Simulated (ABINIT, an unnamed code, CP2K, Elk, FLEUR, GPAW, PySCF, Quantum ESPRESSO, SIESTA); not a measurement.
**Code comparison for K₂S (Fm-3m, 3 atoms in the cell)**

Self-consistent single point, at a second geometry (lattice scaled by 0.98). First geometry:

```yaml
crystal:
  lattice:
    - [0.00000, 3.67654, 3.67654]
    - [3.67654, 0.00000, 3.67654]
    - [3.67654, 3.67654, 0.00000]
  atoms:
    - { symbol: K, position: [0.75000, 0.75000, 0.75000] }
    - { symbol: K, position: [0.25000, 0.25000, 0.25000] }
    - { symbol: S, position: [0.00000, 0.00000, 0.00000] }
```

Shared settings, as the unnamed code writes them: kpoints.mp_grid.grid = 4 4 4; scf.occupations.method = fermi_dirac; scf.occupations.width = 0.01 eV. Potentials and cutoffs stand in the table.

```tsv
code	model	ΔF from the first geometry (meV/atom)	pressure (GPa)	gap on the mesh (eV)	cutoff
Elk	PBE, all-electron FP-LAPW, Elk's shipped species files, APW+lo basis with extra local orbitals	21.1	–	2.584	rgkmax 8
Quantum ESPRESSO	PBE, GBRV 1.5 ultrasoft (PBE) pseudopotentials	19.8	1.55	2.590	40 Ry
CP2K	PBE, GPW, DZVP-MOLOPT-SR-GTH basis, GTH-PBE potentials (GTH_POTENTIALS)	21.0	2.55	2.712	grid 500 Ry
GPAW	PBE, GPAW PAW datasets PBE (gpaw-data 1.0.1)	19.5	2.35	2.594	550 eV
SIESTA	GGA PBE, numerical atomic orbitals TZP, PseudoDojo PBE standard norm-conserving potentials (rewritten from UPF to PSML)	21.1	2.63	2.344	grid 300 Ry
PySCF	PBE, Gaussian basis gth-dzvp-molopt-sr, GTH pseudopotentials gth-pbe, FFT density fitting with multigrid	20.1	–	2.712	grid 60 Ha
unnamed code	PBE, default PAW files	19.7	2.41	2.592	default
ABINIT	PBE, PAW (JTH v2.0 PBE PAW)	20.8	2.50	2.589	571 eV
FLEUR	PBE, all-electron FLAPW (FLEUR), scalar-relativistic valence	20.8	–	2.615	Kmax 3.8 1/bohr
```

For Quantum ESPRESSO (by 0.8 GPa) the energy change implies a higher mean pressure, against the two pressures, than for the other programs: a sign of finite-basis (Pulay) stress.

A dash marks a value that a program does not give, or that is left out as unsure.

Gaps are read on the mesh.

The spread over the programs that give each value: ΔF from the first geometry within 1.6 meV/atom; pressure within 1.08 GPa; gap on the mesh within 0.368 eV.

CP2K, SIESTA and PySCF use small atom-centred bases, whose incompleteness enters pressures, forces and empty levels differently from a plane-wave cutoff. Elk and FLEUR treat all electrons, but the usual bases taken here (sphere radii, linearisation, local orbitals, empty states) were not tested for convergence, so the values are no reference for the others. The unnamed code's pressure is given at a fixed set of plane waves, as the other plane-wave codes print theirs. In the gap, CP2K (by 0.122), SIESTA (by 0.247) and PySCF (by 0.121) lie more than 0.12 eV from the median of the plane-wave programs.

The starting cell comes from a database of computed structures (which also holds hypothetical and non-ambient phases and stackings), without a prior relaxation at this level. Its lattice was rescaled by a random factor within 2.5 % of one. For this run, on top of that: lattice scaled by 0.98.

Keys are those of the unnamed code.
